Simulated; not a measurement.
**TiB2, response to strain**

Consider TiB$_{2}$ (space group P6/mmm, No. 191; a = 3.0324 Å, c = 3.2238 Å; relaxed with 0.1 eV smearing). Axes: x lies along a and z along c of the hexagonal cell.

Strains are applied to the cell and any free atomic positions relax.

All numbers come from PBE/PAW, spin-orbit coupling left out.

Notes on the quantities. pressure: mean of the normal stresses, compression positive; energy relative to the base: free energy F.

| case | pressure | energy relative to the base | shortest interatomic distance |
|---|---|---|---|
| base | 0.0 GPa | 0 meV/atom | 1.751 Å |
| isotropic strain −4.20 % | 42.0 GPa | +122 meV/atom | 1.677 Å |
| isotropic strain −2.33 % | 20.7 GPa | +36 meV/atom | 1.710 Å |
| uniaxial strain ε_xx = +1.63 % | -4.2 GPa | +4.5 meV/atom | 1.754 Å |
| uniaxial strain ε_zz = −1.77 % | 4.1 GPa | +3.9 meV/atom | 1.751 Å |
| uniaxial strain ε_zz = +1.37 % | -2.9 GPa | +2.2 meV/atom | 1.751 Å |

Whether these cells are dynamically stable was not tested. The final runs are not spin-polarised.
